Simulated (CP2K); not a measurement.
**Input and output of a self-consistent single point for TlI (Pm-3m, 2 atoms in the cell) (CP2K)**

Computed with LDA (Pade form), GPW, DZVP-MOLOPT-SR-GTH basis, GTH-PADE potentials (GTH_POTENTIALS) in CP2K.

Input as run:

```
&GLOBAL
  PROJECT bulk
  RUN_TYPE ENERGY_FORCE
  PRINT_LEVEL MEDIUM
&END GLOBAL
&FORCE_EVAL
  METHOD Quickstep
  STRESS_TENSOR ANALYTICAL
  &DFT
    BASIS_SET_FILE_NAME BASIS_MOLOPT
    POTENTIAL_FILE_NAME GTH_POTENTIALS
    &QS
      METHOD GPW
      EPS_DEFAULT 1E-10
    &END QS
    &MGRID
      CUTOFF 500
      REL_CUTOFF 40
      NGRIDS 5
    &END MGRID
    &SCF
      SCF_GUESS ATOMIC
      EPS_SCF 1E-6
      MAX_SCF 100
      ADDED_MOS 5
      &DIAGONALIZATION
        ALGORITHM STANDARD
      &END DIAGONALIZATION
      &MIXING
        METHOD BROYDEN_MIXING
        ALPHA 0.4
        NBUFFER 8
      &END MIXING
    &END SCF
    &KPOINTS
      SCHEME MONKHORST-PACK 5 5 5
    &END KPOINTS
    &XC
      &XC_FUNCTIONAL PADE
      &END XC_FUNCTIONAL
    &END XC
    &PRINT
      &MO
        EIGENVALUES T
        OCCUPATION_NUMBERS T
        NDIGITS 8
        FILENAME mo
        &EACH
          QS_SCF 0
        &END EACH
        ADD_LAST NUMERIC
      &END MO
      &MULLIKEN ON
      &END MULLIKEN
    &END PRINT
  &END DFT
  &SUBSYS
    &CELL
      A 4.25940100 0.00000000 0.00000000
      B 0.00000000 4.25940100 0.00000000
      C 0.00000000 0.00000000 4.25940100
      PERIODIC XYZ
    &END CELL
    &COORD
      Tl       0.00000000     0.00000000     0.00000000
      I        2.12970050     2.12970050     2.12970050
    &END COORD
    &KIND Tl
      BASIS_SET DZVP-MOLOPT-SR-GTH-q13
      POTENTIAL GTH-PADE-q13
    &END KIND
    &KIND I
      BASIS_SET DZVP-MOLOPT-SR-GTH-q7
      POTENTIAL GTH-PADE-q7
    &END KIND
  &END SUBSYS
  &PRINT
    &FORCES ON
    &END FORCES
    &STRESS_TENSOR ON
    &END STRESS_TENSOR
  &END PRINT
&END FORCE_EVAL
```

Output, abridged:

```
 GLOBAL| Method name                                                        CP2K
 GLOBAL| Project name                                                       bulk
 GLOBAL| Run type                                                   ENERGY_FORCE

 CELL| Volume [angstrom^3]:                                            77.276169
 CELL| Vector a [angstrom]:       4.259     0.000     0.000   |a| =     4.259401
 CELL| Vector b [angstrom]:       0.000     4.259     0.000   |b| =     4.259401
 CELL| Vector c [angstrom]:       0.000     0.000     4.259   |c| =     4.259401
 CELL| Angle (b,c), alpha [degree]:                                    90.000000
 CELL| Angle (a,c), beta  [degree]:                                    90.000000
 CELL| Angle (a,b), gamma [degree]:                                    90.000000
 CELL| Numerically orthorhombic:                                             YES
 CELL| Periodicity                                                           XYZ

 DFT| Spin restricted Kohn-Sham (RKS) calculation                            RKS
 DFT| Multiplicity                                                             1
 DFT| Number of spin states                                                    1
 DFT| Charge                                                                   0
 DFT| XC density smoothing                                                  NONE
 DFT| XC derivatives                                                          PW

 QS| Method:                                                                 GPW
 QS| Density plane wave grid type                        NON-SPHERICAL FULLSPACE
 QS| Number of grid levels:                                                    5
 QS| Density cutoff [a.u.]:                                                250.0
 QS| Multi grid cutoff [a.u.]: 1) grid level                               250.0
   [... lines left out ...]
 BRILLOUIN| Wavefunction type                                            COMPLEX
 BRILLOUIN| List of Kpoints [2 Pi/Bohr]                                       63
 BRILLOUIN| Number           Weight            X              Y              Z
 BRILLOUIN|     1           0.01600       -0.40000       -0.40000       -0.40000
 BRILLOUIN|     2           0.01600       -0.40000       -0.40000       -0.20000
 BRILLOUIN|     3           0.01600       -0.40000       -0.40000        0.00000
   [... 60 lines left out ...]
 *******************************************************************************

 Extrapolation method: initial_guess

 Re-scaling the density matrix to get the right number of electrons
                  # Electrons              Trace(P)               Scaling factor
                           20                20.000                        1.000

 Number of electrons:                                                         20
 Number of occupied orbitals:                                                 10
 Number of molecular orbitals:                                                15

 Number of orbital functions:                                                 38
 Number of independent orbital functions:                                     38
 SCF WAVEFUNCTION OPTIMIZATION

  Step     Update method      Time    Convergence         Total energy    Change
     1 NoMix/Diag. 0.40E+00      -     0.27354039       -61.5250891512 -6.15E+01
     2 Broy./Diag. 0.40E+00      -     0.06186921       -61.6655219193 -1.40E-01
     3 Broy./Diag. 0.40E+00      -     0.03913751       -61.6093058524  5.62E-02
     4 Broy./Diag. 0.40E+00      -     0.00554468       -61.5785308006  3.08E-02
     5 Broy./Diag. 0.40E+00      -     0.00189404       -61.5680842938  1.04E-02
     6 Broy./Diag. 0.40E+00      -     0.00016536       -61.5692066238 -1.12E-03
     7 Broy./Diag. 0.40E+00      -     0.00003451       -61.5697490161 -5.42E-04
     8 Broy./Diag. 0.40E+00      -     0.00004582       -61.5695858808  1.63E-04
     9 Broy./Diag. 0.40E+00      -     0.00000138       -61.5695106883  7.52E-05
    10 Broy./Diag. 0.40E+00      -     0.00000036       -61.5695154311 -4.74E-06
  *** SCF run converged in    10 steps ***

  Electronic density on regular grids:        -20.0000000000       -0.0000000000
  Core density on regular grids:               19.9999999970       -0.0000000030
  Total charge density on r-space grids:       -0.0000000030
  Total charge density g-space grids:          -0.0000000030

  Overlap energy of the core charge distribution:               0.00000000000000
  Self energy of the core charge distribution:               -111.36333029800599
  Core Hamiltonian energy:                                     30.09988800736598
  Hartree energy:                                              28.42209445951069
  Exchange-correlation energy:                                 -8.72816759994111

  Total energy:                                               -61.56951543107044

                     Mulliken Population Analysis

 #  Atom  Element  Kind  Atomic population                           Net charge
       1     Tl       1         12.961191                              0.038809
       2     I        2          7.038809                             -0.038809
 # Total charge                             20.000000                 -0.000000

 ENERGY| Total FORCE_EVAL ( QS ) energy [hartree]            -61.569516570271446

 FORCES| Atomic forces [hartree/bohr]
 FORCES|   Atom     x               y               z               |f|
 FORCES|      1  6.71302422E-11  6.71256965E-11  6.71316452E-11   1.16271176E-10
 FORCES|      2 -6.60527522E-12 -6.60406093E-12 -6.60537238E-12   1.14400274E-11
 FORCES| Sum     6.05249670E-11  6.05216355E-11  6.05262728E-11
 FORCES| Total atomic force                                       1.04831149E-10

 STRESS| Analytical stress tensor [bar]
 STRESS|                        x                   y                   z
 STRESS|      x       -2.40720844702E+04   1.48127248221E-05   1.48120783200E-05
 STRESS|      y        1.48127248221E-05  -2.40720837555E+04   1.48120000017E-05
 STRESS|      z        1.48120783200E-05   1.48120000017E-05  -2.40720760731E+04
 STRESS| 1/3 Trace                                            -2.40720814329E+04
```

The run converged in 10 iterations.

The starting cell comes from a database of computed structures (which also holds hypothetical and non-ambient phases and stackings), without a prior relaxation at this level. Its lattice was rescaled by up to half a per cent. Values carry the incompleteness of an atom-centred basis.
